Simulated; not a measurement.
## Equilibrium volume per atom of Al₂O₃ (C2/m, No. 12, 10 atoms in the cell; start mp-7048; θ-alumina, a metastable phase, not corundum) at several levels of theory

No measured value is used here.

```json
[
 {"level (code)": "LDA", "value (Å³/atom)": "…"},
 {"level (code)": "PBE", "value (Å³/atom)": "9.66"},
 {"level (code)": "PBEsol", "value (Å³/atom)": "9.42"},
 {"level (code)": "PBE-D3(BJ)", "value (Å³/atom)": "9.47"},
 {"level (code)": "PBE-D4", "value (Å³/atom)": "9.45"}
]
```

Problem. Fill in the missing entries.

Solution. 
- LDA, value (Å³/atom): 9.16

LDA, PBE, PBEsol, PBE-D3(BJ), PBE-D4: the relaxation could not lower the start's symmetry, so the cell can be a saddle point above a distorted one. The program's density-functional and Hartree–Fock values are scalar-relativistic unless marked +SOC, with PAW data made under PBE.

The start mp-7048 is a Materials Project structure.
